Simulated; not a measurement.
Start of a relaxation of (Ni,Pt)Ge alloy cell NiPtGe2 (MnP type start), prepared with a machine-learned potential:

```yaml
crystal:
  lattice:
    - [-5.37809, 3.81590, 0.01517]
    - [5.33393, 3.74331, 0.01284]
    - [0.02277, -3.80296, -6.23684]
  atoms:
    - { symbol: Ge, position: [0.69040, 0.45910, 0.40914] }
    - { symbol: Ge, position: [0.19399, 0.97429, 0.41904] }
    - { symbol: Ge, position: [0.80960, 0.04090, 0.59086] }
    - { symbol: Ge, position: [0.30601, 0.52571, 0.58096] }
    - { symbol: Ge, position: [0.71268, 0.41443, 0.90690] }
    - { symbol: Ge, position: [0.22688, 0.97253, 0.90385] }
    - { symbol: Ge, position: [0.78732, 0.08557, 0.09310] }
    - { symbol: Ge, position: [0.27312, 0.52747, 0.09615] }
    - { symbol: Pt, position: [0.48938, 0.00141, 0.25659] }
    - { symbol: Ni, position: [0.02862, 0.52571, 0.28548] }
    - { symbol: Pt, position: [0.01062, 0.49859, 0.74341] }
    - { symbol: Ni, position: [0.47138, 0.97429, 0.71453] }
    - { symbol: Pt, position: [0.76640, 0.77143, 0.77922] }
    - { symbol: Ni, position: [0.28042, 0.26864, 0.76762] }
    - { symbol: Pt, position: [0.73360, 0.72858, 0.22078] }
    - { symbol: Ni, position: [0.21958, 0.23136, 0.23238] }
```

The numbers are results of PBE (plane waves to 420 eV, PAW), not measurements. Spin–orbit coupling is left out; the runs are not spin-polarised. Its k-point mesh 6×6×6, Fermi–Dirac width 0.05 eV.

Held fixed: nothing of the cell; free forces relaxed under 0.03 eV/Å.

What does it relax into, and how much energy is released?

The energy falls by 0.621 eV, and the end has space group P-1.

```yaml
crystal:
  lattice:
    - [-5.58593, 3.64214, 0.01546]
    - [5.57773, 3.62601, -0.00216]
    - [0.01369, -3.64495, -6.07330]
  atoms:
    - { symbol: Ge, position: [0.66176, 0.47807, 0.40448] }
    - { symbol: Ge, position: [0.18591, 0.99785, 0.42820] }
    - { symbol: Ge, position: [0.83824, 0.02193, 0.59552] }
    - { symbol: Ge, position: [0.31409, 0.50215, 0.57180] }
    - { symbol: Ge, position: [0.72984, 0.40638, 0.90944] }
    - { symbol: Ge, position: [0.24266, 0.94496, 0.91227] }
    - { symbol: Ge, position: [0.77016, 0.09362, 0.09056] }
    - { symbol: Ge, position: [0.25734, 0.55504, 0.08773] }
    - { symbol: Pt, position: [0.51823, 0.02212, 0.30570] }
    - { symbol: Ni, position: [0.03632, 0.53670, 0.30858] }
    - { symbol: Pt, position: [0.98177, 0.47788, 0.69430] }
    - { symbol: Ni, position: [0.46368, 0.96330, 0.69142] }
    - { symbol: Pt, position: [0.77476, 0.78128, 0.80936] }
    - { symbol: Ni, position: [0.28795, 0.28144, 0.80589] }
    - { symbol: Pt, position: [0.72524, 0.71872, 0.19064] }
    - { symbol: Ni, position: [0.21205, 0.21856, 0.19411] }
```
